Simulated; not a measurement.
Terminations of the (110) face of pyrite against the chemical potential of S. Δμ(S) runs from -0.80 eV (Fe-rich) to 0 (S-rich), a span set by the bulk's formation energy; reservoirs: bcc Fe, ferromagnetic, ⅛ S8(g). Values are surface energies in J/m², without vibrational terms. Labels give the top and bottom planes; other terminations than these are not in the comparison. The 2 S slab was run spin-polarised and holds moments; the 2 Fe + 2 S slab was run without spin polarisation. Moments on its exposed Fe could lower its surface energy, so its values are upper bounds and the gap between the two columns may be smaller, or the order may change at the Fe-rich end.

Level of theory: PBE (plane waves to 420 eV, PAW).

| Δμ(S) (eV) | 2 S / 2 S (excess 2 S) | 2 Fe + 2 S / 2 Fe + 2 S (excess 1 Fe) |
|---|---|---|
| -0.80 | 1.49 | 1.77 |
| -0.64 | 1.43 | 1.83 |
| -0.48 | 1.37 | 1.89 |
| -0.32 | 1.30 | 1.95 |
| -0.16 | 1.24 | 2.01 |
| 0.00 | 1.18 | 2.08 |
